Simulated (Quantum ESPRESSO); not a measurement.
# Quantum ESPRESSO run on Lu3TlC (Pm-3m, 5 atoms in the cell): self-consistent single point

Method: PBEsol, PSlibrary ultrasoft (PBE) pseudopotentials (plane waves; Quantum ESPRESSO 7.5).

Input as run:

```fortran
&control
   calculation = 'scf',
   prefix = 'Lu3TlC',
   outdir = './tmp/',
   pseudo_dir = './',
   verbosity = 'high',
   tprnfor = .true.,
   tstress = .true.,
/
&system
   ibrav = 1,
   celldm(1) = 8.96877247,
   nat = 5,
   ntyp = 3,
   ecutwfc = 50,
   ecutrho = 400,
   occupations = 'smearing',
   smearing = 'gauss',
   degauss = 0.0099958,
   input_dft = 'pbesol',
/
&electrons
   conv_thr = 1e-10,
   mixing_beta = 0.4,
/
ATOMIC_SPECIES
Lu   174.9668  Lu.pbe-spdn-rrkjus_psl.1.0.0.UPF
Tl   204.3800  Tl.pbe-dn-rrkjus_psl.1.0.0.UPF
C     12.0110  C.pbe-n-rrkjus_psl.1.0.0.UPF
ATOMIC_POSITIONS crystal
Lu    0.50000000    0.00000000    0.50000000
Lu    0.00000000    0.50000000    0.50000000
Lu    0.50000000    0.50000000    0.00000000
Tl    0.00000000    0.00000000    0.00000000
C     0.50000000    0.50000000    0.50000000
K_POINTS automatic
5 5 5  0 0 0
```

Output (repeated stretches shortened):

```
     file Lu.pbe-spdn-rrkjus_psl.1.0.0.UPF: wavefunction(s)  5P renormalized
     file Tl.pbe-dn-rrkjus_psl.1.0.0.UPF: wavefunction(s)  6S 5D renormalized
     G-vector sticks info
     --------------------
     sticks:   dense  smooth     PW     G-vecs:    dense   smooth      PW
     Sum        2561    1281    365                97521    34457    5257

     bravais-lattice index     =            1
     lattice parameter (alat)  =       8.9688  a.u.
     unit-cell volume          =     721.4380 (a.u.)^3
     number of atoms/cell      =            5
     number of atomic types    =            3
     number of electrons       =        50.00
     number of Kohn-Sham states=           30
     kinetic-energy cutoff     =      50.0000  Ry
     charge density cutoff     =     400.0000  Ry
     scf convergence threshold =      1.0E-10
     mixing beta               =       0.4000
     number of iterations used =            8  plain     mixing
     Exchange-correlation= PBESOL
                           (   1   4  10   8   0   0   0)

     crystal axes: (cart. coord. in units of alat)
               a(1) = (   1.000000   0.000000   0.000000 )
               a(2) = (   0.000000   1.000000   0.000000 )
               a(3) = (   0.000000   0.000000   1.000000 )

     reciprocal axes: (cart. coord. in units 2 pi/alat)
               b(1) = (  1.000000  0.000000  0.000000 )
               b(2) = (  0.000000  1.000000  0.000000 )
               b(3) = (  0.000000  0.000000  1.000000 )

     ./Lu.pbe-spdn-rrkjus_psl.1.0.0.UPF
     Pseudo is Ultrasoft + core correction, Zval = 11.0
     Using radial grid of 1271 points,  6 beta functions with:
     Q(r) pseudized with 0 coefficients

     ./Tl.pbe-dn-rrkjus_psl.1.0.0.UPF
     Pseudo is Ultrasoft + core correction, Zval = 13.0
     Using radial grid of 1281 points,  6 beta functions with:
     Q(r) pseudized with 0 coefficients

     ./C.pbe-n-rrkjus_psl.1.0.0.UPF
     Pseudo is Ultrasoft + core correction, Zval =  4.0
     Using radial grid of 1073 points,  4 beta functions with:
     Q(r) pseudized with 0 coefficients

     atomic species   valence    mass     pseudopotential
     Lu               11.00   174.96680     Lu( 1.00)
     Tl               13.00   204.38000     Tl( 1.00)
     C                 4.00    12.01100     C ( 1.00)

     48 Sym. Ops., with inversion, found

     point group O_h (m-3m)
     there are 10 classes
   Cartesian axes

     site n.     atom                  positions (alat units)
         1        Lu     tau(   1) = (   0.5000000   0.0000000   0.5000000  )
         2        Lu     tau(   2) = (   0.0000000   0.5000000   0.5000000  )
         3        Lu     tau(   3) = (   0.5000000   0.5000000   0.0000000  )
         4        Tl     tau(   4) = (   0.0000000   0.0000000   0.0000000  )
         5        C      tau(   5) = (   0.5000000   0.5000000   0.5000000  )

   Crystallographic axes

     site n.     atom                  positions (cryst. coord.)
         1        Lu     tau(   1) = (  0.5000000  0.0000000  0.5000000  )
         2        Lu     tau(   2) = (  0.0000000  0.5000000  0.5000000  )
         3        Lu     tau(   3) = (  0.5000000  0.5000000  0.0000000  )
         4        Tl     tau(   4) = (  0.0000000  0.0000000  0.0000000  )
         5        C      tau(   5) = (  0.5000000  0.5000000  0.5000000  )

     number of k points=    10  Gaussian smearing, width (Ry)=  0.0100
                       cart. coord. in units 2pi/alat
        k(    1) = (   0.0000000   0.0000000   0.0000000), wk =   0.0160000
        k(    2) = (   0.0000000   0.0000000   0.2000000), wk =   0.0960000
        k(    3) = (   0.0000000   0.0000000   0.4000000), wk =   0.0960000
   [... 7 lines left out ...]

     Dense  grid:    97521 G-vectors     FFT dimensions: (  60,  60,  60)

     Smooth grid:    34457 G-vectors     FFT dimensions: (  45,  45,  45)

     Initial potential from superposition of free atoms

     starting charge      49.9481, renormalised to      50.0000

     Self-consistent Calculation

     iteration #  1     ecut=    50.00 Ry     beta= 0.40
     Davidson diagonalization with overlap

---- Real-time Memory Report at c_bands before calling an iterative solver
           359 MiB given to the printing process from OS
            82 MiB allocation reported by mallinfo(arena+hblkhd)
------------------
     ethr =  1.00E-02,  avg # of iterations =  2.0

     total energy              =    -502.41476751 Ry
     estimated scf accuracy    <       1.47561541 Ry

     iteration #  2     ecut=    50.00 Ry     beta= 0.40
     Davidson diagonalization with overlap

---- Real-time Memory Report at c_bands before calling an iterative solver
           393 MiB given to the printing process from OS
           111 MiB allocation reported by mallinfo(arena+hblkhd)
------------------
     ethr =  2.95E-03,  avg # of iterations =  2.7

     total energy              =    -502.81177528 Ry
     estimated scf accuracy    <       0.39027839 Ry

     iteration #  3     ecut=    50.00 Ry     beta= 0.40
     Davidson diagonalization with overlap

---- Real-time Memory Report at c_bands before calling an iterative solver
           394 MiB given to the printing process from OS
           112 MiB allocation reported by mallinfo(arena+hblkhd)
------------------
     ethr =  7.81E-04,  avg # of iterations =  2.2

     total energy              =    -502.87371649 Ry
     estimated scf accuracy    <       0.01590109 Ry

   [... 9 blocks of this kind left out ...]

     iteration # 13     ecut=    50.00 Ry     beta= 0.40
     Davidson diagonalization with overlap

---- Real-time Memory Report at c_bands before calling an iterative solver
           401 MiB given to the printing process from OS
           119 MiB allocation reported by mallinfo(arena+hblkhd)
------------------
     ethr =  3.47E-12,  avg # of iterations =  2.0

     total energy              =    -502.87592298 Ry
     estimated scf accuracy    <          3.7E-10 Ry

     iteration # 14     ecut=    50.00 Ry     beta= 0.40
     Davidson diagonalization with overlap

---- Real-time Memory Report at c_bands before calling an iterative solver
           401 MiB given to the printing process from OS
           119 MiB allocation reported by mallinfo(arena+hblkhd)
------------------
     ethr =  7.34E-13,  avg # of iterations =  2.8

     End of self-consistent calculation

          k = 0.0000 0.0000 0.0000 (  4337 PWs)   bands (ev):

   -43.8236 -43.7772 -43.7772 -14.8402 -14.8402 -14.8402 -14.6036 -14.6036
   -14.6036 -14.3311 -14.3311 -14.3311   0.9228   0.9228   0.9391   0.9391
     0.9391   1.1598   4.3158  10.8874  10.8874  10.8874  11.1897  11.1897
    11.7916  11.7916  11.7916  13.6403  13.6403  13.6403

     occupation numbers
     1.0000   1.0000   1.0000   1.0000   1.0000   1.0000   1.0000   1.0000
     1.0000   1.0000   1.0000   1.0000   1.0000   1.0000   1.0000   1.0000
     1.0000   1.0000   1.0000   1.0000   1.0000   1.0000   1.0000   1.0000
     0.0169   0.0169   0.0169   0.0000   0.0000   0.0000

          k = 0.0000 0.0000 0.2000 (  4324 PWs)   bands (ev):

   -43.8197 -43.7811 -43.7772 -14.8157 -14.8157 -14.8056 -14.6121 -14.6121
   -14.6068 -14.3806 -14.3487 -14.3487   0.9344   0.9408   0.9454   0.9488
     0.9488   1.4125   4.5183   9.5721  10.7261  10.7261  10.9152  11.5182
    11.5182  11.5548  11.8845  12.7729  14.1412  14.1412

     occupation numbers
     1.0000   1.0000   1.0000   1.0000   1.0000   1.0000   1.0000   1.0000
     1.0000   1.0000   1.0000   1.0000   1.0000   1.0000   1.0000   1.0000
     1.0000   1.0000   1.0000   1.0000   1.0000   1.0000   1.0000   0.7640
     0.7640   0.6324   0.0010   0.0000   0.0000   0.0000

   [... 8 blocks of this kind left out ...]

     the Fermi energy is    11.5874 ev

!    total energy              =    -502.87592298 Ry
     estimated scf accuracy    <          1.7E-11 Ry
     smearing contrib. (-TS)   =      -0.00069730 Ry
     internal energy E=F+TS    =    -502.87522568 Ry

     The total energy is F=E-TS. E is the sum of the following terms:
     one-electron contribution =     -70.59984259 Ry
     hartree contribution      =      59.85465857 Ry
     xc contribution           =    -203.76498360 Ry
     ewald contribution        =    -288.36505807 Ry

     convergence has been achieved in  14 iterations

     Forces acting on atoms (cartesian axes, Ry/au):

     atom    1 type  1   force =     0.00000000    0.00000000    0.00000000
   [... zero for the other atoms too ...]

     Total force =     0.000000     Total SCF correction =     0.000000

          total   stress  (Ry/bohr**3)                   (kbar)     P=      -27.50
  -0.00018697   0.00000000   0.00000000          -27.50        0.00        0.00
   0.00000000  -0.00018697   0.00000000            0.00      -27.50        0.00
   0.00000000   0.00000000  -0.00018697            0.00        0.00      -27.50

   JOB DONE.
```

The run converged in 14 iterations.

The starting cell comes from a database of computed structures (which also holds hypothetical and non-ambient phases and stackings), without a prior relaxation at this level.

Cost on one core of a shared machine: roughly 50 s.
